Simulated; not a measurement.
# TiC (model structure, started from the CrB type, Cmcm, No. 63, 4 atoms in the cell): formation enthalpy by level of theory

No measured value is used here.

| level (code) | value (eV/atom) |
|---|---|
| PBE | -0.398 |
| PBEsol | -0.477 |
| PBE-D3(BJ) | -0.462 |

Each level is taken at its own relaxed cell. The program's density-functional and Hartree–Fock values are scalar-relativistic unless marked +SOC, with PAW data made under PBE.

A model structure was made by putting elements into a prototype or built by hand; it is no filed structure, need not be a known phase, and can be a saddle point held by its symmetry.

The program is an electronic-structure code.
